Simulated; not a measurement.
```
CELL_PARAMETERS angstrom
     -0.00403     5.58032     4.93188
      0.00124    -5.57701     4.92815
      9.02403    -0.00428    -0.00256
ATOMIC_POSITIONS crystal
  Si 0.21032 0.06066 0.17583
  Si 0.71875 0.56234 0.17332
  Si 0.95793 0.30873 0.67563
  Si 0.45918 0.80734 0.68384
  Si 0.30612 0.45779 0.81838
  Si 0.81029 0.95934 0.82244
  Si 0.05718 0.71384 0.32643
  Si 0.56543 0.21533 0.32456
  Si 0.20866 0.05983 0.82226
  Si 0.71044 0.55814 0.82333
  Si 0.95863 0.31067 0.32509
  Ge 0.46637 0.81455 0.32536
  Ge 0.30835 0.46074 0.17429
  Si 0.81639 0.96492 0.17530
  Si 0.05854 0.71024 0.67701
  Si 0.55949 0.20856 0.67768
  N  0.37449 0.23699 0.21925
  N  0.87145 0.74958 0.21872
  N  0.11779 0.49429 0.71184
  N  0.61656 0.99428 0.72314
  N  0.99441 0.11740 0.77795
  N  0.49428 0.61659 0.78748
  N  0.74735 0.37462 0.28166
  N  0.23872 0.87122 0.28053
  N  0.36693 0.24389 0.77751
  N  0.86715 0.74409 0.77990
  N  0.11342 0.49846 0.28928
  N  0.63453 0.00737 0.28378
  N  0.99896 0.12512 0.21748
  N  0.50655 0.62385 0.20808
  N  0.74399 0.36733 0.71985
  N  0.24416 0.86651 0.72280
  O  0.95832 0.25142 0.49992
  O  0.46696 0.74003 0.51155
  O  0.72528 0.50340 0.99889
  O  0.21338 0.00867 0.99924
  O  0.50902 0.21430 0.50039
  O  0.00288 0.72340 0.50165
  O  0.23164 0.45895 0.98875
  O  0.76063 0.96614 0.99963
```

Values marked by level come from PBE (plane waves to 420 eV, PAW); PBE with spin-orbit coupling (plane waves to 420 eV, PAW). Geometries and values that name no level are of the first. Values not marked SOC have no spin–orbit coupling; PBE gaps are too small against experiment. Its k-point mesh 3×3×3, Fermi–Dirac width 0.01 eV.

**Question.** Give the composition and order of this alloy cell, and its volume, bond lengths and gap.

**Answer.** A 40-atom cell of (Si,Ge)2N2O started in the sinoite (Si2N2O type) structure, site fractions Si 0.875, Ge 0.125, short-range order +0.02 in the first shell of the mixed sites (0 is random, a negative value favours unlike neighbours), space group P1 at the end.
- volume per atom: 12.41 Å³
- N–Si bonds: 1.741 Å on average, from 1.725 to 1.750 (42)
- O–Si bonds: 1.640 Å on average, from 1.635 to 1.645 (14)
- Ge–N bonds: 1.830 Å on average, from 1.818 to 1.841 (6)
- Ge–O bonds: 1.769 Å on average, from 1.768 to 1.769 (2)
- PBE gap over the mesh and listed points off it: 4.40 eV
- PBE+SOC gap over the mesh and listed points off it: 4.41 eV
